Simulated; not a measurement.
Take WSe2 in the 2H-MoS2 type structure (space group P6_3/mmc, No. 194; a = 3.2304 Å, c = 12.4106 Å; layered, stacked along the Cartesian z axis) as the base.

Levels (PAW, earlier PAW set): PBEsol-D3(BJ) (420 eV, spin-orbit coupling left out); HSE06 (420 eV, spin-orbit coupling left out).

Its gap is 0.67 eV with PBEsol-D3(BJ) and 1.14 eV with HSE06.

Modification: the layers are restacked (two layers a cell, second turned by 180° and shifted by a/√3 one way, start P6_3/mmc; a/√3 is a third of the long diagonal of a hexagonal layer's cell, and shifts in brackets are in units of the in-plane vectors) and relaxed with the symmetry kept. Se atoms of neighbouring layers then sit directly on top of each other, and c grows to 13.62 Å. This stacking is held by symmetry and lies higher in energy than the base.

With PBEsol-D3(BJ) the gap becomes 1.11 eV.

Q: If the HSE06 correction stayed the same, what would the HSE06 gap be, and what does the HSE06 run give?

A: A rigid correction of +0.47 eV gives 1.58 eV. The HSE06 run gives 1.64 eV, so the correction itself changes by +0.06 eV.

Single points use the geometry relaxed with PBEsol-D3(BJ). HSE06 was sampled on its mesh, a few special points and the semilocal edge points, so its gap is an upper bound. Spin-orbit coupling, missing from the scalar runs, can matter with W. No phonon test of stability was made.
